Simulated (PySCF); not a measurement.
PySCF 2.14.0, HF/def2-svp, df: In(F)(Me)2(MeCN) (CC#N.[CH3][In]([CH3])[F]), 16 atoms. The geometry is a generated start, not checked to be a minimum at this level.

```yaml
task: energy
method: hf
basis: def2-svp
two_electron_scheme: density fitting
mol.max_memory: 3000 MB
mf.max_cycle: 100
mf.conv_tol: 1e-09 (default)
effective_core_potentials: those of the basis set, past Kr
basis_functions: 155
```

```xyz
16

In     0.7538     0.9025    -0.0139
F      1.0310    -0.6862    -1.2363
C      1.9468     0.6066     1.8425
H      1.6246    -0.3140     2.3158
H      1.7859     1.4430     2.5142
H      3.0013     0.5331     1.5826
C     -0.2139     2.5189    -1.2009
H     -1.1333     2.8147    -0.7045
H     -0.4327     2.1294    -2.1914
H      0.4548     3.3719    -1.2777
C     -1.5225    -2.6522    -0.4886
C     -1.3880    -1.3907     0.1571
N     -1.2806    -0.3739     0.6761
H     -2.5622    -2.9757    -0.4897
H     -0.9034    -3.3863     0.0265
H     -1.1616    -2.5412    -1.5119
```

With the defaults (mf.diis = true, mf.init_guess = minao, mf.diis_space = 8, mf.DIIS = CDIIS) it converges in 15 Fock builds. One run each on 2 threads, 1 BLAS thread, with these changes:
- mf.init_guess = mod_huckel
- mf.diis_space = 20
- mf.init_guess = huckel
- mf.diis = false
- mf.DIIS = EDIIS
- mf.diis_space = 3
- mf.init_guess = atom
- mf.DIIS = ADIIS
- mf.diis_space = 12

Which runs fail or end elsewhere than the default run?

No convergence: mf.diis = false (the run ends without SCF convergence in 100 cycles). The rest reach the solution of the defaults.

```json
[
 {"setting": "mf.init_guess = atom", "Fock builds": "14", "end": "same solution"},
 {"setting": "mf.init_guess = mod_huckel", "Fock builds": "14", "end": "same solution"},
 {"setting": "the defaults", "Fock builds": "15", "end": "same solution"},
 {"setting": "mf.diis_space = 12", "Fock builds": "15", "end": "same solution"},
 {"setting": "mf.diis_space = 20", "Fock builds": "15", "end": "same solution"},
 {"setting": "mf.init_guess = huckel", "Fock builds": "15", "end": "same solution"},
 {"setting": "mf.diis_space = 3", "Fock builds": "18", "end": "same solution"},
 {"setting": "mf.DIIS = ADIIS", "Fock builds": "22", "end": "same solution"},
 {"setting": "mf.DIIS = EDIIS", "Fock builds": "53", "end": "same solution"},
 {"setting": "mf.diis = false", "Fock builds": "101", "end": "no convergence"}
]
```
